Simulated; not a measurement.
This concerns the energy of one form of C over another. The value is E(A) − E(B), in meV per atom.

A: C (P6₂22), 3 atoms in the cell; this is a structure built by hand that this text hasn't matched to a measured one, k-point mesh 18×18×12 on the run's own vectors.
```xyz
3
Lattice="2.5937 0.0000 0.0000 -1.2968 2.2462 0.0000 0.0000 0.0000 2.7871" Properties=species:S:1:pos:R:3 pbc="T T T"
C      1.2968     0.0000     0.0000
C     -0.6484     1.1231     1.8580
C      0.6484     1.1231     0.9290
```

B: C (graphite, P6₃/mmc), 4 atoms in the cell, k-point mesh 18×18×6 on the run's own vectors.
```
C
1.0
    2.46499     0.00000     0.00000
   -1.23250     2.13474     0.00000
    0.00000     0.00000     6.74191
C
4
Cartesian
  0.00000   0.00000   1.68548
  0.00000   0.00000   5.05643
  0.00000   1.42316   1.68548
  1.23250   0.71158   5.05643
```

Computed with an electronic-structure code (plane waves, PAW), the program's default PAW set, cutoff 420 eV, 500 eV for r2SCAN. The structures are at rest with PBE+D3(BJ); other levels are single points on them. Neutral cells; Fermi-Dirac smearing of at most 0.05 eV in the solids, energies taken to zero width. The lattices are those relaxed with PBE+D3(BJ), so at other levels the solids can be strained, which adds to the spread. A dispersion term (D3(BJ), or D4 for r2SCAN) was computed beside these levels and is taken off wherever the name lacks it. Nuclei at rest; no vibrational terms. No phonons were computed, so the higher form may be unstable once its symmetry is let go.

Problem. Give the value at the level r2SCAN.

Solution. 1293 meV/atom for A less B, so C (graphite, P6₃/mmc) (B) lies lower.

Problem. List the value at the remaining levels and say how far they part.

Solution. 
| Level | value (meV/atom) | less r2SCAN |
|---|---|---|
| PBE | 1240 | -53 |
| r2SCAN+D4 | 1277 | -16 |

The levels shown span 53 meV/atom, from PBE (1240) to r2SCAN (1293).

The program is a code for electronic structure.
